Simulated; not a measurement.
```
MgO
1.0
   -0.00453     2.10016     2.10016
    2.10016    -0.00453     2.10016
    2.10016     2.10016    -0.00453
Mg O
1 1
Direct
  0.00000   0.00000   0.00000
  0.50000   0.50000   0.50000
```

Level of theory: r2SCAN, rigid bands (plane waves, PAW, scalar-relativistic). Condition of this run: uniaxial stress along [111] of 1 GPa (compression positive) (the target of the relaxation). How the cell was made: cell and atoms relaxed with r2SCAN, then loaded as said.

Task: What conductivity effective mass do dilute electrons have at 300 K?

Result: 0.37 mₑ.

Task: Predict the hole conductivity mass (n e² τ/σ) at 300 K, with σ the diagonal component along a cube axis. Is it the same along [111]?

Result: 2.2 mₑ along each cube axis. It is not the same along [111]: under this stress holes conduct better along [111] than across it, so their mass is smaller there.

Task: And the band gap?

Result: 5.68 eV at this level; semilocal functionals usually fall short of the measured gap.

Rigid bands, one relaxation time for all states, no polarons. Spin-orbit coupling is left out.
